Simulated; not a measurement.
For rock-salt CdS (the high-pressure phase, here relaxed at zero pressure), LDA (plane waves, PAW) gives:

- lattice parameter a: 5.339 Å
- enthalpy of formation: -0.562 eV/atom

Task: What does PBE-D4 (PAW) give for the same quantities?

Result: 
- lattice constant a: 5.424 Å (increases by 1.6 %)
- formation enthalpy: -0.604 eV/atom (moves by -0.042 eV/atom)

Changes are worked out from the printed values.

Unless a cell is named, each level is at its own relaxed cell (LDA 19.03, PBE-D4 19.95 Å³/atom).

Caveats: the relaxation could not lower the start's symmetry, so the cell can be a saddle point above a distorted one (both levels). The program's density-functional and Hartree–Fock values are scalar-relativistic unless marked +SOC, with PAW data made under PBE.
